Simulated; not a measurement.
**ScAl3: pressure series**

Consider ScAl$_{3}$ in the Cu3Au type structure (space group Pm-3m, No. 221).

```yaml
crystal:
  lattice:
    - [4.07164, 0.00000, 0.00000]
    - [0.00000, 4.07164, 0.00000]
    - [0.00000, 0.00000, 4.07164]
  atoms:
    - { symbol: Al, position: [0.00000, 0.50000, 0.50000] }
    - { symbol: Al, position: [0.50000, 0.50000, 0.00000] }
    - { symbol: Al, position: [0.50000, 0.00000, 0.50000] }
    - { symbol: Sc, position: [0.00000, 0.00000, 0.00000] }
```

Cell and atoms are relaxed at each pressure.

Levels (PAW): PBEsol (420 eV, without spin-orbit coupling); r2SCAN (500 eV, no spin-orbit coupling); PBEsol+SOC (420 eV, with spin-orbit coupling).

Pressures by level, all at the geometries relaxed with PBEsol:

| case | PBEsol | r2SCAN | PBEsol+SOC |
|---|---|---|---|
| base | 0.0 GPa | 1.0 GPa | 0.0 GPa |
| P = −2 GPa | -2.0 GPa | -1.1 GPa | -2.0 GPa |
| P = −1 GPa | -1.0 GPa | -0.1 GPa | -1.0 GPa |
| P = 3 GPa | 3.0 GPa | 4.2 GPa | 3.0 GPa |
| P = 15 GPa | 15.0 GPa | 16.9 GPa | 15.0 GPa |
| P = 30 GPa | 30.0 GPa | 32.7 GPa | 30.0 GPa |
| P = 50 GPa | 50.0 GPa | 53.6 GPa | 50.0 GPa |
| P = 75 GPa | 75.0 GPa | 79.6 GPa | 75.0 GPa |

Higher levels are single points at the geometry relaxed with the first level. The spin-orbit shifts are approximate. Relaxations keep the symmetry of their start, so a distortion to a lower symmetry or another phase is not found. So far from ambient conditions the real material may have changed phase. No spin polarisation for ScAl3.
